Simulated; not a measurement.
**As: response to strain**

The parent structure is As in the A7 type structure (space group R-3m, No. 166; a = 3.761 Å, c = 10.734 Å (hexagonal axes); layered). Axes: x lies along a and z along c of the hexagonal cell.

Strains are applied to the cell and any free atomic positions relax; under biaxial strain the out-of-plane vector relaxes too.

Method: r2SCAN+rVV10, scalar-relativistic without spin-orbit coupling.

Notes on the quantities. pressure: mean of the normal stresses, compression positive.

```tsv
case	largest internal atomic displacement	pressure	volume per atom
base	–	0.0 GPa	21.91 Å³
biaxial strain −1.38 %, plane normal [001], relaxed out of plane	–	…	…
isotropic strain −1.06 %	0.012 Å	1.9 GPa	21.23 Å³
uniaxial strain ε_yy = +4.43 %	0.013 Å	-2.8 GPa	22.89 Å³
uniaxial strain ε_zz = −2.61 %	0.015 Å	0.8 GPa	21.34 Å³
```

Problem. What belongs in the blanks?

Solution. 
- biaxial strain −1.38 %, plane normal [001], relaxed out of plane, pressure: 0.5 GPa
- biaxial strain −1.38 %, plane normal [001], relaxed out of plane, volume per atom: 22.36 Å³

Without a gap, meshes like the base's 15×15×15 leave anisotropic stresses uncertain by several tenths of a GPa, and small strain energies with them. No phonon test of stability was made.
